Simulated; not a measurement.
**Variants of one calculation on the (101) slab of SnO2 (cut from a parent of space group no. 136; 12 atoms in the cell)**

```
SnO2
1.0
    4.69716     0.00000     0.00000
    0.00000     5.66227     0.00000
    0.00000     0.00000    16.50750
Sn O
4 8
Cartesian
  2.34858   5.29283   7.84671
  0.00000   2.46170   7.84671
  2.34858   1.39628  10.50750
  0.00000   4.22741  10.50750
  3.78577   0.82280   7.03249
  0.91139   2.33489   6.00000
  3.25997   3.65393   7.03249
  1.43719   5.16602   6.00000
  3.78577   2.58851   9.69330
  0.91139   4.10060   8.66079
  3.25997   5.41964   9.69330
  1.43719   1.26947   8.66079
```

Base run A: PBE, PAW files run with an electronic-structure code, self-consistent single point.

Its settings: kpoints.mp_grid.grid = 4 3 1; hamiltonian.xc = pbe; hamiltonian.pseudopotentials = {kind: paw} (the program's default PAW files); scf.occupations.method = fermi_dirac; scf.occupations.width = 0.1 eV.

The starting cell comes from a database of computed structures (which also holds hypothetical and non-ambient phases and stackings), without a prior relaxation at this level. The slab is cut from that crystal, and its faces are unrelaxed. Its lattice was rescaled in the plane by a random factor within 2.5 % of one. Spin polarisation is off, though cut faces can carry moments; the slab shows no gap. The two faces of this cut differ, and no dipole correction was used. In the base run, forces exceed 1 eV/Å. Without a gap this mesh is coarse (it stands for a supercell whose shortest in-plane vector is 17 Å).

ΔF is the free energy per atom less that of run A. 

Runs B sample the zone with one or two k-points, far too few for so small a cell.

Runs:
- B: kpoints.mp_grid.grid: 4 3 1 → 2 1 1; kpoints.mp_grid.shift: default → 0.5 0.5 0
- C: kpoints.mp_grid.grid: 4 3 1 → 6 5 1
- D: crystal.symmetry.detect: default → false
- E: scf.occupations.method: fermi_dirac → cold; scf.occupations.width: 0.1 eV → 0.3 eV
- F: vacuum of 5 angstrom (first run: 12 Å)
- G: scf.occupations.width: 0.1 eV → 0.01 eV
- H: kpoints.mp_grid.grid: 4 3 1 → 5 4 1; scf.occupations.width: 0.1 eV → 0.03 eV
- I: scf.mixing.algorithm: default (the program chose MSR1) → anderson; scf.mixing.ndim: default → 12
- J: scf.mixing.algorithm: default (the program chose MSR1) → broyden; scf.mixing.beta: default → 0.5
- K: scf.mixing.preconditioner: default (the program chose LDOS) → kerker; scf.mixing.q_tf: default → 0.5

```tsv
run	ΔF (meV/atom)	largest force (eV/Å)	k-points
A	0.00	2.519	6
B	-52.5	2.427	1
C	0.07	2.515	12
D	0.00	2.519	7
E	16.7	2.471	6
F	-26.8	2.547	6
G	20.6	2.534	6
H	18.0	2.483	9
I	0.00	2.519	6
J	0.00	2.519	6
K	0.00	2.519	6
```

Run E against A: The free energy rises by 16.7 meV/atom and the largest force goes from 2.519 to 2.471 eV/Å.

Run J against A: The free energy stays essentially unchanged (within 1 meV/atom) and the largest force stays at 2.519 eV/Å.

Run F against A: The free energy goes down by 26.8 meV/atom and the largest force goes from 2.519 to 2.547 eV/Å.

Keys are those of the program.
